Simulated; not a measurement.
Input:

```xyz
3
Lattice="3.7473 0.0000 0.0000 -1.8737 3.2453 0.0000 0.0000 0.0000 6.4239" Properties=species:S:1:pos:R:3 pbc="T T T"
Ti     0.0000     0.0000     0.0000
Se     0.0000     2.1635     1.4472
Se     1.8737     1.0818     4.9767
```

No spin polarisation.

Method: plane-wave PAW DFT at the r2SCAN+rVV10 level (unnamed code 500 eV), spin-orbit coupling left out. Γ-centred 19×19×10 mesh, Fermi–Dirac width 0.1 eV.

**Question.** Estimate the gap character.

**Answer.** Indirect, Γ → L.

**Question.** Estimate the band gap.

**Answer.** 0.28 eV.

**Question.** What valence-band top at Γ (three highest levels, from the VBM) does the calculation give?

**Answer.** 0.00, 0.00, -0.10 eV.

**Question.** What is the computed space group?

**Answer.** P-3m1 (No. 164).

The cells carry an imposed strain or load. Whether these cells are dynamically stable was not tested. All final runs are without spin polarisation. The cell was made from TiSe$_{2}$ in the CdI2 type structure (space group P-3m1, No. 164; layered, stacked along the Cartesian z axis) by this change: isotropic strain +5.81 %. A zero or small gap of TiSe2 can be the functional's error rather than a property of the material.
